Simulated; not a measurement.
Take La2O3 (space group P-3m1, No. 164; a = 3.9065 Å, c = 6.0394 Å) as the base. Axes: x lies along a and z along c of the hexagonal cell.

Calculations: PBEsol (PAW, spin-orbit coupling left out), earlier PAW set.

For the base:

| Quantity | Value |
|---|---|
| Shortest interatomic distance | 4.439 bohr |
| Gap character | indirect, H–A line → K |
| Band gap | 3.77 eV |
| Electron mass | 1.3 mₑ (at K) |

One thing is altered: uniaxial stress, 0.5 GPa compression along z, with the cell and atoms free to relax against it.

**Question.** What does the calculation give for the shortest interatomic distance after the change?

**Answer.** The shortest interatomic distance hardly moves (4.439 bohr against 4.442 bohr).

**Question.** What does the calculation give for the gap character after the change?

**Answer.** The gap stays indirect, with the conduction band minimum at K. The highest valence level found is now at L instead of on the H–A line.

**Question.** How does this affect the strain response?

**Answer.** The strain response (xx, yy, zz) is (+0.14, +0.14, −0.55) %.

**Question.** What does the calculation give for the band gap after the change?

**Answer.** The band gap falls by 0.02 eV (3.77 eV → 3.75 eV).

**Question.** What happens to the electron mass?

**Answer.** The electron mass stays 1.3 mₑ (at K).

Masses are band curvatures over ±0.01 Å⁻¹ around the edge. Beyond what the load breaks, stability against distortions was not tested.
